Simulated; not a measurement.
# Response to strain in GaN

The parent structure is GaN in the zinc blende structure (space group F-43m, No. 216; a = 4.549 Å). Axes: x, y, z lie along the cube axes.

Strains are applied to the cell and any free atomic positions relax; under biaxial strain the out-of-plane vector relaxes too.

Calculations: Kohn–Sham DFT with the PBE functional, run with PAW and 420 eV plane waves, scalar-relativistic without spin-orbit coupling.

Base values:

```
Item        Value
--------  -------
Band gap  1.54 eV
```

Q: The aim is a band gap between 1.12 eV and 1.18 eV. Which of these changes reaches it?
A) biaxial strain +0.83 %, plane normal [111], relaxed out of plane
B) biaxial strain +2.50 %, plane normal [111], relaxed out of plane
C) biaxial strain +1.25 %, plane normal [111], relaxed out of plane
D) biaxial strain −2.50 %, plane normal [111], relaxed out of plane
E) biaxial strain +1.67 %, plane normal [111], relaxed out of plane

A: B, biaxial strain +2.50 %, plane normal [111], relaxed out of plane. It gives 1.14 eV; biaxial strain −2.50 %, plane normal [111], relaxed out of plane gives 1.67 eV; biaxial strain +0.83 %, plane normal [111], relaxed out of plane gives 1.41 eV; biaxial strain +1.67 %, plane normal [111], relaxed out of plane gives 1.27 eV; biaxial strain +1.25 %, plane normal [111], relaxed out of plane gives 1.34 eV. Changes not listed may reach it too

No phonon test of stability was made. This is not the structure that GaN has at room temperature and ambient pressure.
